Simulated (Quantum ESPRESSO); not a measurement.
**Parameter sweep on a sheet of SnSe₂ (3 atoms in the cell)**

```
CELL_PARAMETERS angstrom
      3.81246     0.00000     0.00000
     -1.90623     3.30169     0.00000
      0.00000     0.00000    17.09974
ATOMIC_POSITIONS crystal
  Sn 0.02214 0.02053 0.50149
  Se 0.32562 0.64689 0.59017
  Se 0.65224 0.33258 0.40834
```

Base run A: PBEsol, GBRV 1.5 ultrasoft (PBESOL) pseudopotentials (Quantum ESPRESSO), self-consistent single point.

Its settings: ecutwfc = 40 Ry; ecutrho = 200 Ry; occupations = smearing; smearing = gauss; degauss = 0.019992 Ry; potentials = {Sn: sn_pbesol_v1.4.uspp.F.UPF, Se: se_pbesol_v1.uspp.F.UPF}; K_POINTS = automatic 5 5 1 0 0 0; conv_thr = 1e-09 Ry; mixing_beta = 0.3.

The starting cell was generated: these elements placed on a structure prototype, without a prior relaxation; it need not be a known phase or ordering of this composition. Its atoms were displaced at random. In the base run, forces exceed 1 eV/Å.

ΔF is the free energy per atom less that of run A. 

```
run                                   change  ΔF (meV/atom)  largest force (eV/Å)  gap on the mesh (eV)  iterations
---  ---------------------------------------  -------------  --------------------  --------------------  ----------
A                                       base           0.00                 1.074                 0.883          12
B              diagonalization: default → cg           0.00                 1.074                 0.883          15
C            diagonalization: default → paro           0.00                 1.073                 0.883          11
D    diagonalization: default → rmm-davidson           0.00                 1.074                 0.883          24
E        diagonalization: default → rmm-paro           0.00                 1.074                 0.883          14
F              diago_david_ndim: default → 3           0.00                 1.074                 0.883          12
G              diago_david_ndim: default → 4           0.00                 1.074                 0.883          12
H             diago_full_acc: default → true           0.00                 1.074                 0.883          12
```

Runs B, C, D, E, F, G, H gave the same state as A (within 1 meV/atom). The fewest iterations to that state were 11 (C); the most were 24.
